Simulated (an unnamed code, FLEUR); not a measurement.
An unnamed-code input for a self-consistent single point of ZrGeS (P4/nmm, 6 atoms in the cell) (DFT, PBEsol, plane waves, PAW files made with PBE):

Unnamed-code input:
```yaml
# ZrGeS
crystal:
  lattice:
    - [3.477481, 0.000000, 0.000000]
    - [0.000000, 3.477481, 0.000000]
    - [0.000000, 0.000000, 7.714904]
  atoms:
    - { symbol: Zr, position_ang: [0.000000, 1.738741, 5.594771] }
    - { symbol: Zr, position_ang: [1.738741, 0.000000, 2.120133] }
    - { symbol: Ge, position_ang: [1.738741, 1.738741, 0.000000] }
    - { symbol: Ge, position_ang: [0.000000, 0.000000, 0.000000] }
    - { symbol: S, position_ang: [0.000000, 1.738741, 2.920554] }
    - { symbol: S, position_ang: [1.738741, 0.000000, 4.794350] }
kpoints:
  mp_grid: { grid: [7, 7, 3] }
hamiltonian:
  xc: pbesol
  pseudopotentials: { paw: { folder: ./paw }, kind: paw }
scf:
  occupations: { method: fermi_dirac, width: 0.136 }
output:
  forces: true
  eigenvalues: true
  stress: true
```

Problem. Write the same calculation as an input for FLEUR.

Solution. This is the input that was run; spellings and numerical settings could be chosen otherwise.

Input of the input generator:

```
ZrGeS FLAPW
&input film=f /
6.5714866936 0.0000000000 0.0000000000
0.0000000000 6.5714866936 0.0000000000
0.0000000000 0.0000000000 14.5790556378
1.0
1.0 1.0 1.0

6
40 0.0000000000 0.5000000000 0.7251900000
40 0.5000000000 0.0000000000 0.2748100000
32 0.5000000000 0.5000000000 0.0000000000
32 0.0000000000 0.0000000000 0.0000000000
16 0.0000000000 0.5000000000 0.3785600000
16 0.5000000000 0.0000000000 0.6214400000

&comp jspins=1 /
&exco xctyp='PBEs' /
&kpt div1=7 div2=7 div3=3 /
&end /
```

```xml
<?xml version="1.0" encoding="UTF-8" standalone="no"?>
<fleurInput fleurInputVersion="0.39">
   <comment>
      ZrGeS FLAPW                                                                                         
   </comment>
   <calculationSetup>
      <cutoffs Kmax="4.4" Gmax="17.6" GmaxXC="17.6" numbands="0"/>
      <scfLoop itmax="80" minDistance="0.00001" maxIterBroyd="99" imix="Anderson" alpha="0.05" precondParam="0.0" spinf="2.0"/>
      <coreElectrons ctail="T" frcor="F" kcrel="0" coretail_lmax="0"/>
      <xcFunctional name="PBEs" relativisticCorrections="F"/>
      <magnetism jspins="1"/>
      <soc l_soc="F" theta="0.0" phi="0.0" spav="F"/>
      <expertModes spex="0" secvar="F"/>
      <geometryOptimization l_f="T" forcealpha="1.0" forcemix="BFGS" epsdisp="0.00001" epsforce="0.00001"/>
      <ldaU l_linMix="F" mixParam="0.05" spinf="1.0"/>
   </calculationSetup>
   <cell>
      <bzIntegration valenceElectrons="64.0" mode="hist" fermiSmearingEnergy="0.00499791">
         <kPointListSelection listName="default-1"/>
         <!-- k-points included here -->
         <xi:include xmlns:xi="http://www.w3.org/2001/XInclude" href="kpts.xml"> </xi:include>
      </bzIntegration>
      <!-- symmetry operations included here -->
      <xi:include xmlns:xi="http://www.w3.org/2001/XInclude" href="sym.xml"> </xi:include>
      <bulkLattice scale="1.0">
         <bravaisMatrix>
            <row-1>    6.5714866935999998     0.0000000000000000     0.0000000000000000</row-1>
            <row-2>    0.0000000000000000     6.5714866935999998     0.0000000000000000</row-2>
            <row-3>    0.0000000000000000     0.0000000000000000    14.5790556377999998</row-3>
         </bravaisMatrix>
      </bulkLattice>
   </cell>
   <atomSpecies>
      <species name="Zirconium (Zr)" element="Zr" atomicNumber="40">
         <mtSphere radius="2.68" gridPoints="925" logIncrement="0.014"/>
         <atomicCutoffs lmax="10" lnonsphr="8"/>
         <electronConfig flipSpins="F">
            <coreConfig>(1s1/2) (2s1/2) (2p1/2) (2p3/2) (3s1/2) (3p1/2) (3p3/2) (3d3/2) (3d5/2)</coreConfig>
            <valenceConfig>(4s1/2) (4p1/2) (4p3/2) (5s1/2) (4d3/2) (4d5/2)</valenceConfig>
            <stateOccupation state="(4d3/2)" spinUp="0.4" spinDown="0.4"/>
            <stateOccupation state="(4d5/2)" spinUp="0.6" spinDown="0.6"/>
         </electronConfig>
         <energyParameters s="5" p="5" d="4" f="4"/>
         <lo type="SCLO" l="0" n="4" eDeriv="0"/>
         <lo type="SCLO" l="1" n="4" eDeriv="0"/>
      </species>
      <species name="Germanium (Ge)" element="Ge" atomicNumber="32">
         <mtSphere radius="2.21" gridPoints="763" logIncrement="0.016"/>
         <atomicCutoffs lmax="8" lnonsphr="6"/>
         <electronConfig flipSpins="F">
            <coreConfig>(1s1/2) (2s1/2) (2p1/2) (2p3/2) (3s1/2) (3p1/2) (3p3/2)</coreConfig>
            <valenceConfig>(4s1/2) (3d3/2) (3d5/2) (4p1/2) (4p3/2)</valenceConfig>
            <stateOccupation state="(4p1/2)" spinUp="0.3333333333333" spinDown="0.3333333333333"/>
            <stateOccupation state="(4p3/2)" spinUp="0.6666666666667" spinDown="0.6666666666667"/>
         </electronConfig>
         <energyParameters s="4" p="4" d="3" f="4"/>
         <lo type="HELO" l="2" n="4" eDeriv="0"/>
      </species>
      <species name="Sulfur (S)" element="S" atomicNumber="16">
         <mtSphere radius="1.84" gridPoints="635" logIncrement="0.018"/>
         <atomicCutoffs lmax="8" lnonsphr="6"/>
         <electronConfig flipSpins="F">
            <coreConfig>(1s1/2) (2s1/2) (2p1/2) (2p3/2)</coreConfig>
            <valenceConfig>(3s1/2) (3p1/2) (3p3/2)</valenceConfig>
            <stateOccupation state="(3p1/2)" spinUp="0.6666666666667" spinDown="0.6666666666667"/>
            <stateOccupation state="(3p3/2)" spinUp="1.3333333333333" spinDown="1.3333333333333"/>
         </electronConfig>
         <energyParameters s="3" p="3" d="3" f="4"/>
      </species>
   </atomSpecies>
   <atomGroups>
      <atomGroup species="Zirconium (Zr)">
         <relPos label="                   1">-1.000/4.000 1.000/4.000 -.2748100000</relPos>
         <relPos label="                   2">1.000/4.000 -1.000/4.000 .2748100000</relPos>
         <force calculate="T" relaxXYZ="TTT"/>
      </atomGroup>
      <atomGroup species="Germanium (Ge)">
         <relPos label="                   3">1.000/4.000 1.000/4.000 .0000000000</relPos>
         <relPos label="                   4">-1.000/4.000 -1.000/4.000 .0000000000</relPos>
         <force calculate="T" relaxXYZ="TTT"/>
      </atomGroup>
      <atomGroup species="Sulfur (S)">
         <relPos label="                   5">-1.000/4.000 1.000/4.000 .3785600000</relPos>
         <relPos label="                   6">1.000/4.000 -1.000/4.000 -.3785600000</relPos>
         <force calculate="T" relaxXYZ="TTT"/>
      </atomGroup>
   </atomGroups>
   <output dos="F" band="F" slice="F">
      <checks vchk="F" cdinf="F"/>
      <bandDOS minEnergy="-.5*Htr" maxEnergy="0.5*Htr" sigma="0.015" storeEVData="T"/>
      <vacuumDOS vacdos="F" integ="F" star="F" nstars="0" locx1="0.0" locy1="0.0" locx2="0.0" locy2="0.0" nstm="0" tworkf="0.0"/>
      <unfoldingBand unfoldBand="F" supercellX="1" supercellY="1" supercellZ="1"/>
      <plotting iplot="0" polar="F">
         <plot TwoD="T" vec1="  1.0  0.0  0.0" vec2="  0.0  1.0  0.0" vec3="  0.0  0.0  1.0" zero="  0.0  0.0  0.0" file="plot"/>
      </plotting>
      <chargeDensitySlicing numkpt="0" minEigenval="0.0" maxEigenval="0.0" nnne="0" pallst="F"/>
      <specialOutput eonly="F"/>
      <magneticCircularDichroism mcd="F" energyLo="-10.0" energyUp="0.0"/>
   </output>
  <!-- We include the file relax.xml here to enable relaxations (see documentation) -->
  <xi:include xmlns:xi="http://www.w3.org/2001/XInclude" href="relax.xml"> <xi:fallback/> </xi:include>
</fleurInput>
```

Basis settings and potentials, where a program has them, do not carry over. This input uses DFT, PBEsol, all-electron FLAPW (FLEUR), scalar-relativistic valence.

The starting cell comes from a database of computed structures (which also holds hypothetical and non-ambient phases and stackings), without a prior relaxation at this level. Its lattice was rescaled by a random factor within 2.5 % of one. For this run, on top of that: lattice scaled by 0.98.
